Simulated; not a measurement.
# GaN under a change: tensor shear ε_xy = +0.86 %

The parent structure is GaN in the zinc blende structure (space group F-43m, No. 216; a = 4.5485 Å). Axes: x, y, z lie along the cube axes.

The change: a pure shear with ε_xy = ε_yx = 0.0086, atoms relaxed at fixed cell.

Level of theory: PBE, scalar-relativistic without spin-orbit coupling. k-mesh 12×12×12 (Γ-centred); smearing 0.05 eV (Fermi–Dirac).

Volume per atom: 11.76 Å³ (base 11.76 Å³)
Space group: Imm2 (No. 44) (base F-43m (No. 216))
Shortest interatomic distance: 1.965 Å (base 1.970 Å)
Energy relative to the base (free energy F): +1.6 meV/atom
Band gap: 1.48 eV (base 1.54 eV)
Gap character: direct at Γ (base direct at Γ)
Electron mass: 0.14 mₑ (at Γ) (base 0.14 mₑ (at Γ))
Valence-band top at Γ (three highest levels, from the VBM): 0.00, -0.06, -0.11 eV (base 0.00, 0.00, 0.00 eV)
Stress (xx, yy, zz, yz, xz, xy; compression positive): (0.03, 0.03, 0.00, 0.00, 0.00, -2.50) GPa

Final structure:

```xyz
2
Lattice="0.0196 2.2743 2.2743 2.2743 0.0196 2.2743 2.2938 2.2938 0.0000" Properties=species:S:1:pos:R:3 pbc="T T T"
Ga     0.0000     0.0000     0.0054
N      1.1469     1.1469     1.1317
```

Cost of the whole job for the changed cell (relaxation, final SCF and bands): about 17 core-seconds (a rough figure).

The cells carry an imposed strain or load. Masses are band curvatures over ±0.01 Å⁻¹ around the edge. No phonon test of stability was made. This is not the structure that GaN has at room temperature and ambient pressure. Labels are those of the standard path for the cell's own space group.
